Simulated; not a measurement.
A computed series for V3Au: response to strain

Take V3Au in the A15 (Cr3Si type) structure (space group Pm-3n, No. 223; a = 4.8087 Å; weakly magnetic (sensitive to the mesh)) as the base. Axes: x, y, z lie along the cube axes.

Strains are applied to the cell and any free atomic positions relax; under biaxial strain the out-of-plane vector relaxes too.

All numbers come from PBEsol (PAW; 420 eV plane waves; scalar-relativistic without spin-orbit coupling).

Notes on the quantities. pressure: mean of the normal stresses, compression positive; energy relative to the base: free energy F.

```json
[
 {"case": "base", "shortest interatomic distance": "2.404 Å", "pressure": "0.0 GPa", "space group": "Pm-3n (No. 223)", "energy relative to the base": "0 meV/atom"},
 {"case": "biaxial strain −2.09 %, plane normal [111], relaxed out of plane", "shortest interatomic distance": "2.394 Å", "pressure": "3.4 GPa", "space group": "R-3c (No. 167)", "energy relative to the base": "+9.2 meV/atom"},
 {"case": "isotropic strain +4.80 %", "shortest interatomic distance": "2.520 Å", "pressure": "-21.4 GPa", "space group": "Pm-3n (No. 223)", "energy relative to the base": "+160 meV/atom"},
 {"case": "uniaxial strain ε_yy = +4.47 %", "shortest interatomic distance": "2.332 Å", "pressure": "-8.0 GPa", "space group": "P4_2/mmc (No. 131)", "energy relative to the base": "+29 meV/atom"}
]
```

Other magnetic orders, which the real material may have, were not ruled out. Without a gap, meshes like the base's 10×10×10 leave anisotropic stresses uncertain by several tenths of a GPa, and small strain energies with them. Stability against distortions was not tested. Starting moments died away, wholly or in part, for biaxial strain −2.09 %, plane normal [111], relaxed out of plane, the base and uniaxial strain ε_yy = +4.47 %; another magnetic solution may exist.
